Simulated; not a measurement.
Adsorption energy and surface dipole of O on the 1x1 (10-10) surface of wurtzite AlN (cut with top plane Al + N), one in a 2x1 cell, started at the site 'top Al', worked from the runs' numbers; total energies count from the potentials' own zero.

Host crystal: wurtzite AlN, with a band gap (PBE, scalar-relativistic without spin-orbit coupling).

Level of theory: PBE (plane waves to 420 eV, PAW).

Set-up: 33 atoms, 8.9 Å thick at the start under the adsorbate (thin: gaps and levels are the slab's own); mesh 3x4x1; 0.01 eV smearing; dipole correction on; 16 atoms held, the rest relaxed; start symmetry kept, larger cells not searched; spin-polarised, no spin-orbit, no U, no dispersion correction. The net moment vanished, but opposite local spins remain (absolute magnetisation 1.93 μB a cell), so this is an open-shell state and not a non-magnetic one. It is one chosen start, not shown to be the lowest state of the adsorbate.

```tsv
quantity	value
slab with the adsorbate	-15344.245 eV
clean slab, same cell and mesh	-14779.726 eV
reference, ½ O2(g)	-564.968 eV
area of the cell	31.42 Å²
change of the step from the bottom to the top vacuum level	2.090 eV
```

Problem. What is the adsorption energy against this reference?

Solution. E(slab + adsorbate) − E(slab) − E(reference) = 0.45 eV, so in this state the adsorbate is less stable than in the reference, at a coverage of 3.18 a nm².

Problem. What dipole does adsorption add to the slab along the outward normal (Helmholtz relation, ε₀ = 0.005526 e/(V·Å))?

Solution. p = −ε₀·A·ΔV = -0.363 e·Å = -1.74 D; its negative end points to the vacuum, which raises the vacuum level.
